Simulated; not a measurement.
# Li: alloy series

Start from Li in the bcc (W type) structure (space group Im-3m, No. 229).

```
Li
1.0
   -1.71739     1.71739     1.71739
    1.71739    -1.71739     1.71739
    1.71739     1.71739    -1.71739
Li
1
Cartesian
  0.00000   0.00000   0.00000
```

The other end (x = 1) is Na in the bcc (W type) structure (space group Im-3m, No. 229): 36.92 Å³/atom, gap zero.

Na replaces a fraction x of Li; each row is one arrangement (x, atoms in the cell, starting space group or random), fully relaxed.

Calculations: PBE/PAW, scalar-relativistic without spin-orbit coupling, earlier PAW set.

| Na fraction x | volume per atom (Å³/atom) |
|---|---|
| 0 | 20.261 |
| 0.25 (P2/m, 4 atoms) | 24.313 |
| 0.333 (I4/mmm, 3 atoms) | ? |
| 0.5 (P2_1/m, 4 atoms) | 28.470 |
| 0.75 (R-3m, 4 atoms) | 32.663 |
| 0.75 (Immm, 4 atoms) | 32.710 |
| 1 | 36.918 |

**Question.** Fit V(x) = (1 − x) V(0) + x V(1) − b x(1 − x) with the ends held (b = 0 is Vegard's rule) to the rows shown and predict the withheld row.

**Answer.** Least squares on the printed values gives b = 0.45 Å³/atom, against 25.808 Å³/atom from the straight line alone (largest residual 0.041 Å³/atom); this predicts 25.707 Å³/atom, and the run gives 25.602 Å³/atom, 0.105 lower.

These are small ordered cells, not random alloys; other orderings at the same x differ. No phonon test of stability was made. Under x(Na) = 0.333, 3 atoms, I4/mmm the cell changed shape so far that it is another structure.
